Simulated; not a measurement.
Starting geometry of a relaxation of a model of amorphous Si$_{10}$Al$_{16}$O$_{44}$, as a machine-learned potential (CHGNet) left it. It is a model cell: composition and starting density were chosen by hand, and all elements were melted together.

```xyz
70
Lattice="9.5863 0.0000 0.0000 0.0000 9.5863 0.0000 0.0000 0.0000 9.5863" Properties=species:S:1:pos:R:3 pbc="T T T"
Si     2.2129     4.4293     5.6723
Si     1.9785     3.8943     0.5459
Si     4.3346     6.3031     7.1624
Si     6.6050     6.1374     5.0556
Si     9.1253     7.2630     1.4456
Si     2.3750     0.7554     0.8908
Si     6.9989     8.8753     8.2291
Si     3.9334     8.9939     5.5270
Si     4.0436     6.1998     0.8145
Si     5.4511     0.1724     0.9621
Al     6.8347     4.0246     6.9551
Al     8.7437     6.5631     7.8637
Al     0.7035     5.2682     3.0890
Al     6.7324     0.9045     5.5870
Al     8.8560     3.3362     1.8295
Al     6.7529     5.2670     2.4448
Al     1.8110     1.6216     5.8990
Al     4.8459     7.7271     2.9784
Al     8.9889     8.1172     5.3553
Al     6.8615     2.9357     0.0147
Al     0.0047     0.4028     3.4348
Al     0.0938     3.3517     7.9176
Al     8.3955     0.7389     0.8328
Al     2.0404     8.1058     3.0128
Al     0.5010     9.5062     7.9765
Al     9.0826     3.0812     4.9845
O      0.5740     1.6158     7.2803
O      8.3568     4.7511     7.6772
O      0.1520     7.9995     7.0035
O      8.1280     6.3166     2.2900
O      3.4528     8.1759     4.1164
O      4.3492     7.8226     6.6270
O      6.4759     4.8291     4.1091
O      8.1570     6.5464     5.3925
O      1.8325     0.1720     2.3430
O      0.5942     1.7243     4.5771
O      8.4754     9.4675     8.8567
O      2.9108     2.9736     5.7266
O      0.6724     8.4676     4.1863
O      5.7596     5.5294     6.4694
O      5.9234     8.6726     9.4360
O      1.5245     4.0706     8.6172
O      0.9665     6.8531     2.2631
O      5.6150     9.1697     2.4199
O      5.9386     3.4036     8.2646
O      7.1604     3.8850     1.4702
O      8.0897     0.0118     4.8105
O      3.3974     7.4700     1.6716
O      6.6225     0.4883     7.2633
O      2.0025     5.1578     4.2281
O      5.8381     7.3218     4.3535
O      8.9292     1.6428     2.2733
O      2.1275     2.3535     0.9762
O      7.2242     7.3933     7.6808
O      3.0425     5.4853     6.6226
O      3.2444     4.7971     1.0203
O      5.0872     0.4700     5.1331
O      6.6284     1.3325     0.7693
O      0.7205     4.3589     1.5155
O      8.8248     8.8478     1.8211
O      0.6016     4.0060     6.1239
O      9.0218     4.0703     3.5369
O      1.6018     9.5592     9.3056
O      4.3628     6.3127     8.7990
O      9.3138     6.8425     9.4974
O      2.6043     0.1122     6.1420
O      8.6927     2.6312     9.4651
O      7.4629     2.7229     5.7664
O      5.3877     6.1806     1.7955
O      3.9806     0.7097     0.6306
```

Method: PBE, scalar-relativistic without spin-orbit coupling (plane waves to 420 eV, PAW). Sampling: the zone centre alone; Fermi-Dirac width 0.02 eV; no spin polarisation. The cell may change its volume and shape.

Cut-offs for bonds: Si-Si 2.60 Å, Si-Al 2.55 Å, Si-O 1.96 Å, Al-Al 2.66 Å, Al-O 2.38 Å, O-O 1.58 Å. Two cations that share two anions don't count as bonded, nor two that share one unless they lie closer than Si-Si 2.38 Å, Si-Al 2.48 Å, Al-Al 2.59 Å.

**Question.** What does the relaxation do?

**Answer.** The energy falls by 7 meV/atom in 12 steps, and the largest force component goes from 0.39 to 0.017 eV/Å. The run converged. The volume changes by +1.7 %, to 895.5 Å³ (the energy change holds a step of up to some meV/atom where a fresh plane-wave basis is taken at the new cell). Stress components of up to 0.0 GPa stay. Mean coordination at one set of cut-offs (metal atoms count anions alone where O, N, F or Cl are present): Si 4.00 to 4.00, Al 4.44 to 4.44, O 2.52 to 2.52.

**Question.** How do the atoms move (Å, apart from the cell's own change and a common shift)?

**Answer.** 
```csv
atom,dx,dy,dz
O54,-0.03,-0.16,0.26
O49,0.18,-0.22,-0.08
O41,-0.14,0.02,-0.04
O34,-0.12,0.05,-0.04
Al13,0.13,-0.04,-0.01
O30,-0.09,0.06,-0.06
O65,0.11,0.03,0.05
Si7,0.00,-0.10,0.07
O53,-0.03,0.00,-0.12
O29,-0.11,0.04,0.01
Al12,0.00,0.00,0.12
O51,-0.09,-0.06,-0.05
O45,0.07,-0.08,0.05
Si4,-0.07,-0.02,-0.09
O37,-0.04,-0.04,0.09
O38,0.00,0.02,-0.10
Al16,-0.07,0.01,-0.07
O33,-0.05,-0.03,-0.07
O43,-0.04,0.02,0.08
Al20,0.09,-0.02,-0.01
Al24,0.00,0.08,0.05
O39,0.00,0.08,0.04
Al15,-0.04,0.03,0.07
O60,0.08,0.03,0.02
O52,-0.06,0.02,0.05
O57,0.06,0.03,0.04
O68,0.05,0.01,0.05
Al25,-0.04,0.00,0.06
O69,-0.03,-0.03,-0.06
O70,0.01,0.07,0.02
O47,0.00,0.00,-0.07
O62,0.03,0.05,0.04
Al21,-0.07,0.02,0.01
O50,0.06,0.02,-0.01
Al19,-0.05,0.04,0.01
Al14,0.06,-0.03,0.02
Si2,-0.03,0.00,-0.06
Al23,-0.02,0.01,0.05
Si5,0.04,0.02,0.04
O67,0.04,-0.04,0.01
Al11,0.02,0.03,0.04
O28,0.05,-0.01,0.02
Al18,-0.03,-0.04,-0.02
Al26,0.05,0.02,0.01
Si10,-0.05,0.01,-0.01
O42,-0.02,0.05,-0.01
O56,-0.03,0.01,-0.04
O66,0.02,0.03,-0.03
Si1,0.03,0.00,-0.04
O35,0.02,0.02,-0.03
O31,0.00,0.05,-0.01
O44,-0.02,-0.01,-0.04
O64,-0.02,0.01,-0.04
Al17,-0.01,-0.01,-0.04
O61,0.04,-0.01,0.01
Si6,0.01,0.01,-0.04
Si9,0.01,0.02,-0.03
Al22,0.02,-0.04,0.01
O48,0.03,-0.02,0.02
O27,0.02,-0.03,0.00
O40,-0.01,-0.02,-0.03
O46,0.04,0.00,-0.01
O55,0.02,0.00,-0.03
O32,0.00,0.02,-0.02
O59,0.02,-0.02,0.01
Si3,0.02,0.01,-0.02
O36,0.00,0.03,0.00
Si8,0.01,0.02,0.00
O58,0.01,-0.01,0.01
O63,-0.01,0.00,-0.02
```
